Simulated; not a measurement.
Take GaN in the zinc blende structure (space group F-43m, No. 216; a = 4.498 Å) as the base.

The values are results of PBEsol, no spin-orbit coupling, not measurements.

For the base:

| Property | Value |
|---|---|
| Valley order | Γ 1.70 eV; X along ⟨100⟩ 3.22 eV |

Perturbation: the cell is scaled by 0.9950 in all directions; the atoms relax in the strained cell.

Task: Predict the new valley order and the energy relative to the base.

Result: The valley order (the lowest conduction-band minima on the path, energy above the VBM, named in the base's zone) becomes Γ 1.80 eV; X along ⟨100⟩ 3.22 eV (base: Γ 1.70 eV; X along ⟨100⟩ 3.22 eV); the energy rises by 1.5 meV/atom.

Whether these cells are dynamically stable was not tested. This is not the structure that GaN has at room temperature and ambient pressure.
